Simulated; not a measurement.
Results of PBE-D3(BJ) (plane waves, PAW) for CaC2 (C2/m, No. 12; cell taken from a computed entry).

Numerical settings: plane-wave cutoff 500 eV, scalar-relativistic PAW data made under PBE.

Computed at the level's own relaxed cell.

Q: What does this level give for the equilibrium volume per atom?

A: 
- equilibrium volume per atom: 15.82 Å³/atom

Note: the relaxation could not lower the start's symmetry, so the cell can be a saddle point above a distorted one.

The computed numbers hold no vibrational or temperature effects.
